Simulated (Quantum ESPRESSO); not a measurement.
Input and output of a self-consistent single point for SiS2 (Ibam, 6 atoms in the cell) (Quantum ESPRESSO)

Level of theory: LDA (PZ), GBRV 1.5 ultrasoft (LDA) pseudopotentials (plane waves; Quantum ESPRESSO).

Input:

```fortran
&control
  calculation = 'scf'
  prefix = 'SiS2'
  outdir = './out'
  pseudo_dir = './'
  tprnfor = .true.
  tstress = .true.
/
&system
  ibrav = 11
  celldm(1) = 10.8104315192
  celldm(2) = 1.708166612302
  celldm(3) = 0.965096875626
  nat = 6
  ntyp = 2
  ecutwfc = 40
  ecutrho = 200
  occupations = 'smearing'
  smearing = 'fd'
  degauss = 0.000734986
/
&electrons
  conv_thr = 1e-10
  mixing_beta = 0.4
/
ATOMIC_SPECIES
Si    28.0850  si_lda_v1.uspp.F.UPF
S     32.0600  s_lda_v1.4.uspp.F.UPF
ATOMIC_POSITIONS crystal
Si    0.7500000000    0.0000000000    0.7500000000
Si    0.2500000000    0.0000000000    0.2500000000
S     0.2014400000   -0.0861900000    0.8847500000
S    -0.2014400000    0.0861900000    0.1152500000
S    -0.2985600000   -0.3166900000    0.6152500000
S     0.2985600000    0.3166900000    0.3847500000
K_POINTS automatic
3 3 3  0 0 0
```

The program printed (abridged):

```
     G-vector sticks info
     --------------------
     sticks:   dense  smooth     PW     G-vecs:    dense   smooth      PW
     Sum        1823    1443    413                49755    35513    5351

     bravais-lattice index     =           11
     lattice parameter (alat)  =      10.8104  a.u.
     unit-cell volume          =    1041.3584 (a.u.)^3
     number of atoms/cell      =            6
     number of atomic types    =            2
     number of electrons       =        32.00
     number of Kohn-Sham states=           20
     kinetic-energy cutoff     =      40.0000  Ry
     charge density cutoff     =     200.0000  Ry
     scf convergence threshold =      1.0E-10
     mixing beta               =       0.4000
     number of iterations used =            8  plain     mixing
     Exchange-correlation=  SLA  PZ   NOGX NOGC
                           (   1   1   0   0   0   0   0)

     crystal axes: (cart. coord. in units of alat)
               a(1) = (   0.500000   0.854083   0.482548 )
               a(2) = (  -0.500000   0.854083   0.482548 )
               a(3) = (  -0.500000  -0.854083   0.482548 )

     reciprocal axes: (cart. coord. in units 2 pi/alat)
               b(1) = (  1.000000  0.000000  1.036165 )
               b(2) = ( -1.000000  0.585423  0.000000 )
               b(3) = (  0.000000 -0.585423  1.036165 )

     ./si_lda_v1.uspp.F.UPF
     Pseudo is Ultrasoft + core correction, Zval =  4.0
     Using radial grid of  899 points,  6 beta functions with:
     Q(r) pseudized with  8 coefficients,  rinner =    0.900   0.900   0.900
                                                       0.900   0.900

     ./s_lda_v1.4.uspp.F.UPF
     Pseudo is Ultrasoft + core correction, Zval =  6.0
     Using radial grid of  907 points,  6 beta functions with:
     Q(r) pseudized with  8 coefficients,  rinner =    1.300   1.300   1.300
                                                       1.300   1.300

     atomic species   valence    mass     pseudopotential
     Si                4.00    28.08500     Si( 1.00)
     S                 6.00    32.06000     S ( 1.00)

      8 Sym. Ops., with inversion, found ( 4 have fractional translation)

   Cartesian axes

     site n.     atom                  positions (alat units)
         1        Si     tau(   1) = (   0.0000000   0.0000000   0.7238227  )
         2        Si     tau(   2) = (   0.0000000   0.0000000   0.2412742  )
         3        S      tau(   3) = (  -0.2985600  -0.6572171   0.4825484  )
         4        S      tau(   4) = (  -0.2014400  -0.1968662   0.0000000  )
         5        S      tau(   5) = (  -0.2985600  -1.0509495  -0.0000000  )
         6        S      tau(   6) = (  -0.2014400   0.1968662   0.4825484  )

     number of k points=     8  Fermi-Dirac smearing, width (Ry)=  0.0007
                       cart. coord. in units 2pi/alat
        k(    1) = (   0.0000000   0.0000000   0.0000000), wk =   0.0740741
        k(    2) = (   0.0000000  -0.1951410   0.3453885), wk =   0.2962963
        k(    3) = (  -0.3333333   0.1951410   0.0000000), wk =   0.2962963
   [... 5 lines left out ...]

     Dense  grid:    49755 G-vectors     FFT dimensions: (  54,  54,  54)

     Smooth grid:    35513 G-vectors     FFT dimensions: (  48,  48,  48)

     Initial potential from superposition of free atoms

     starting charge      31.9987, renormalised to      32.0000

     Self-consistent Calculation

     iteration #  1     ecut=    40.00 Ry     beta= 0.40
     Davidson diagonalization with overlap
     ethr =  1.00E-02,  avg # of iterations =  3.0

     Threshold (ethr) on eigenvalues was too large:
     Diagonalizing with lowered threshold

     Davidson diagonalization with overlap
     ethr =  6.24E-04,  avg # of iterations =  2.0

     total energy              =    -115.88094023 Ry
     estimated scf accuracy    <       0.20825916 Ry

     iteration #  2     ecut=    40.00 Ry     beta= 0.40
     Davidson diagonalization with overlap
     ethr =  6.51E-04,  avg # of iterations =  1.9

     total energy              =    -115.87735440 Ry
     estimated scf accuracy    <       0.04380932 Ry

     iteration #  3     ecut=    40.00 Ry     beta= 0.40
     Davidson diagonalization with overlap
     ethr =  1.37E-04,  avg # of iterations =  6.1

     total energy              =    -115.89064858 Ry
     estimated scf accuracy    <       0.00384736 Ry

   [... 9 blocks of this kind left out ...]

     iteration # 13     ecut=    40.00 Ry     beta= 0.40
     Davidson diagonalization with overlap
     ethr =  3.27E-12,  avg # of iterations =  7.1

     total energy              =    -115.89175123 Ry
     estimated scf accuracy    <          1.4E-09 Ry

     iteration # 14     ecut=    40.00 Ry     beta= 0.40
     Davidson diagonalization with overlap
     ethr =  3.27E-12,  avg # of iterations =  2.0

     End of self-consistent calculation

          k = 0.0000 0.0000 0.0000 (  4435 PWs)   bands (ev):

   -12.3673 -10.2293  -9.6307  -9.5183  -5.3537  -3.5838  -2.4969  -1.6706
    -1.5312  -0.5203  -0.5053   0.3580   0.6342   1.4231   1.5062   1.8771
     5.8168   6.0692   6.3015   7.6886

          k = 0.0000-0.1951 0.3454 (  4435 PWs)   bands (ev):

   -11.9582 -10.9366  -9.6458  -9.5904  -4.4418  -3.5173  -2.3533  -2.0507
    -1.8442  -0.7761   0.1495   0.3509   0.8302   1.2926   1.3842   1.5586
     5.5573   6.3720   6.6801   7.1851

   [... 6 blocks of this kind left out ...]

     the Fermi energy is     2.7246 ev

!    total energy              =    -115.89175123 Ry
     estimated scf accuracy    <          5.5E-11 Ry
     smearing contrib. (-TS)   =       0.00000000 Ry
     internal energy E=F+TS    =    -115.89175123 Ry

     The total energy is F=E-TS. E is the sum of the following terms:
     one-electron contribution =     -20.70670529 Ry
     hartree contribution      =      22.38562121 Ry
     xc contribution           =     -42.37406767 Ry
     ewald contribution        =     -75.19659948 Ry

     convergence has been achieved in  14 iterations

     Forces acting on atoms (cartesian axes, Ry/au):

     atom    1 type  1   force =     0.00000000    0.00000000   -0.00000000
     atom    2 type  1   force =     0.00000000   -0.00000000    0.00000000
     atom    3 type  2   force =     0.00700352    0.00790413    0.00000000
     atom    4 type  2   force =    -0.00700352   -0.00790413    0.00000000
     atom    5 type  2   force =     0.00700352   -0.00790413    0.00000000
     atom    6 type  2   force =    -0.00700352    0.00790413    0.00000000

     Total force =     0.021121     Total SCF correction =     0.000017

          total   stress  (Ry/bohr**3)                   (kbar)     P=       -0.11
   0.00000174   0.00000000   0.00000000            0.26        0.00        0.00
  -0.00000000  -0.00000912   0.00000000           -0.00       -1.34        0.00
   0.00000000  -0.00000000   0.00000506            0.00       -0.00        0.74

   JOB DONE.
```

The run converged in 14 iterations.

The starting cell comes from a database of computed structures (which also holds hypothetical and non-ambient phases and stackings), without a prior relaxation at this level. Its lattice was rescaled by up to half a per cent.

Cost on one core of a shared machine: roughly 40 s.
